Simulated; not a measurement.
TiMo (model structure, within 0.1 Å of Pm-3m, No. 221, 2 atoms in the cell) was calculated with LDA (PAW).

Settings: plane-wave cutoff 520 eV, 20×20×16 k mesh (along the axes of the cell as run), Fermi–Dirac smearing 0.05 eV, no spin polarisation, scalar-relativistic PAW data made under PBE.

Cell (relaxed at this level):

```cif
data_MoTi
_chemical_formula_sum 'Ti1 Mo1'
_space_group_name_H-M_alt 'Pm-3m'
_space_group_IT_number 221
_space_group_name_Hall '-P 4 2 3'
_cell_length_a 3.09751
_cell_length_b 3.09751
_cell_length_c 3.09751
_cell_angle_alpha 90.000
_cell_angle_beta 90.000
_cell_angle_gamma 90.000
loop_
_atom_site_label
_atom_site_type_symbol
_atom_site_symmetry_multiplicity
_atom_site_Wyckoff_symbol
_atom_site_fract_x
_atom_site_fract_y
_atom_site_fract_z
_atom_site_occupancy
Ti1 Ti 1 b 0.50000 0.50000 0.50000 1
Mo1 Mo 1 a 0.00000 0.00000 0.00000 1
```

What does this level give for the bulk modulus?


bulk modulus: 197 GPa

Note: the run has no spin polarisation, so it can have missed a magnetic state; the bulk modulus is −V dP/dV from two relaxed cells at ±2 % in volume.

Computed values are for the static lattice.

Cost on a shared machine: roughly 2.3 core-minutes.

A model structure was made by putting elements into a prototype or built by hand; it is no filed structure, need not be a known phase, and can be a saddle point held by its symmetry.
